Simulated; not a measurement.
System: interstitial N in beta Ge3N4 (charge state -1). The step: several atoms move together, N the farthest; the atom moves 1.11 Å along (-0.11, 0.02, -0.15) of the unit cell; the moving atom starts with neighbours Ge at 1.81, Ge at 2.04; N at 1.45 Å and ends with Ge at 1.81, Ge at 2.04; N at 1.45 Å. DFT values are from the program (plane-wave PAW, 420 eV unless said) in a cell of 84 host sites, spin-restricted, static, with no finite-size correction. The charge state is imposed; whether it is stable for some Fermi level was not computed. Sites that were not tried may lie lower. For the PBE band: the saddle point's order was not checked.

```tsv
Level	Forward barrier (eV)	Cost of the band or of the saddle's single point
PBE, one k-point at (0.250, 0.250, 0.250), band relaxed	0.70	very roughly 40 core-minutes
PBE, a 2×2×2 k-point mesh shifted by half a step along c, same geometries	0.69	very roughly 4 core-minutes
r2SCAN at 500 eV, one k-point at (0.250, 0.250, 0.250), same geometries	___	about 2.5 core-minutes (a rough figure)
```

**Question.** Some entries are withheld; supply them.

**Answer.** 
- r2SCAN at 500 eV, one k-point at (0.250, 0.250, 0.250), same geometries, Forward barrier (eV): 0.76

The program is a quantum-chemistry and plane-wave code.
